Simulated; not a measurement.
## Point-defect migration in KF (Fm-3m)

Some mobile defects of KF (Fm-3m). These are PBE, PAW (plane waves to 420 eV) values and carry that method's errors.

Barriers are those of the lowest checked hop between equivalent sites, from the lowest site run (climbing-image NEB, static, fixed cells, no finite-size terms; on the finer meshes named, energies are single points at the band's geometries). One hop need not carry long-range diffusion, and untried routes could be lower. Saddle orders were checked for a part of the study's bands only and are not shown. Vacancies start on their lattice site; split forms were not set up. Charge states are imposed.

```tsv
Defect	Route	Hop (Å)	Direction in the unit cell	Neighbours at the saddle	Cell	Barrier (eV)
interstitial K, charge +1	K moves farthest	2.69	(0.50, 0.00, 0.00)	2 F at 2.32, F at 2.97, F at 2.99, F at 3.01, F at 3.02; 2 K at 2.76 Å	64 sites, 2×2×2 shifted	0.48
F vacancy, charge +1	a nearby F jumps into the vacancy	3.66	(0.00, 0.48, 0.48)	2 K at 2.38, 2 K at 2.88 Å	64 sites, 2×2×2 shifted	0.64
K vacancy, charge -1	a nearby K jumps into the vacancy	3.63	(0.00, -0.47, -0.47)	2 F at 2.39 Å	64 sites, 2×2×2 shifted	0.70
interstitial Li, charge +1	Li moves farthest	2.71	(0.00, 0.00, 0.50)	2 F at 1.71 Å	64 sites, 2×2×2 shifted	0.87
```
